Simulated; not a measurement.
System: SnC (model structure, started from the wurtzite type, P6₃mc, No. 186, 4 atoms in the cell). Method: dielectric-dependent PBEsol hybrid (PAW).

Numerical settings: plane-wave cutoff 460 eV, 9×9×4 k mesh (along the axes of the cell as run), Fermi–Dirac smearing 0.01 eV, exact-exchange fraction 0.102 as found, scalar-relativistic PAW data made under PBE.

Cell (relaxed with PBEsol):

SnC has the hexagonal space group P6₃mc (No. 186), the wurtzite structure, Pearson symbol hP4. Conventional cell: a = b = 3.553 Å, c = 5.818 Å, α = β = 90.00°, γ = 120.00°. Sn on 2b is surrounded by 4 C at 2.176–2.185 Å (tetrahedral). C on 2b is surrounded by 4 Sn at 2.176–2.185 Å (tetrahedral). (Neighbours: up to the widest gap in distance over summed covalent radii, below 1.35, at either atom; cation-cation and far metal-metal contacts left out.)

Give the computed band gap.


* **band gap**: 1.53 eV (on the SCF k mesh)

Note: the relaxation could raise the start's symmetry but not lower it, so the cell can be a saddle point; cell and atoms aren't relaxed at this level (pressure -1.5 GPa).

Spin–orbit coupling is not included.

A model structure was made by putting elements into a prototype or built by hand; it is no filed structure, need not be a known phase, and can be a saddle point held by its symmetry.
